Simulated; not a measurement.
## Ni3N: pressure series

Start from Ni$_{3}$N (space group P6_322, No. 182; a = 4.546 Å, c = 4.240 Å; non-magnetic; a cell from a computed database, its experimental status unchecked).

Cell and atoms are relaxed at each pressure.

Calculations: DFT with PBEsol, PAW potentials and a 420 eV plane-wave cutoff, no spin-orbit coupling.

```tsv
P (GPa)	V (Å³/atom)
-2.00	9.571
-0.99	9.527
0.30	9.474
0.70	9.457
1.50	9.425
3.00	9.367
5.00	9.293
7.49	9.205
10.00	9.122
```

Task: Fit a third-order Birch–Murnaghan equation of state.

Result: Least squares on P(V) = (3B₀/2)[(V₀/V)^(7/3) − (V₀/V)^(5/3)]·[1 + (3/4)(B₀′ − 4)((V₀/V)^(2/3) − 1)] gives V₀ = 9.49 Å³/atom, B₀ = 230 GPa and B₀′ = 5.4.

Load acts through the strain it causes; cell and atoms are relaxed under it. No phonon test of stability was made. Competing high-pressure phases were not computed. Seeded moments were not kept for the base. The final runs are not spin-polarised.
